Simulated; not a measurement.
**Pressure series in PbS**

The parent structure is PbS in the rock salt structure (space group Fm-3m, No. 225; a = 5.845 Å).

Cell and atoms are relaxed at each pressure.

Level of theory: LDA, spin-orbit coupling left out.

Task: Which of these has the widest band gap?
A. pressure 9 GPa
B. pressure −2 GPa
C. pressure 0.9 GPa

Result: B, pressure −2 GPa. Computed: pressure 9 GPa: zero; pressure 0.9 GPa: 0.008 eV, almost closed; pressure −2 GPa: 0.19 eV

Spin-orbit coupling, missing from the scalar runs, can matter with Pb. Load acts through the strain it causes; cell and atoms are relaxed under it. Whether these cells are dynamically stable was not tested. Competing high-pressure phases were not computed. The final runs are not spin-polarised. The zero or small gap of PbS can change with the level of theory.
